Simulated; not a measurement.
**A constructed model of the (111) surface of silicon, (√3x√3)R30° Pb adatom at T4 (bottom of the slab: 3 F on 3 bottom sites)**

The numbers are results of PBE (plane waves to 420 eV, PAW), not measurements.

Model: 28-atom slab, 13.8 Å thick at the start with caps and adatoms (thin: gaps and levels are the slab's own), 5x5x1 mesh, Fermi-Dirac 0.025 eV, dipole correction, 6 atoms held, the rest relaxed; start symmetry kept, larger cells not searched; spin-polarised, no spin-orbit, no U. The slab is metallic on its mesh. The starting moment vanished. In PBE it is, or lies within 0.01 eV a 1x1 cell of, the lowest of the 2 structures of its composition computed so far; subsurface sites and larger cells were not tried.

```json
{
 "work_function_of_the_top_face": "3.87 eV",
 "cost": "about 23 core-minutes (a rough figure)"
}
```
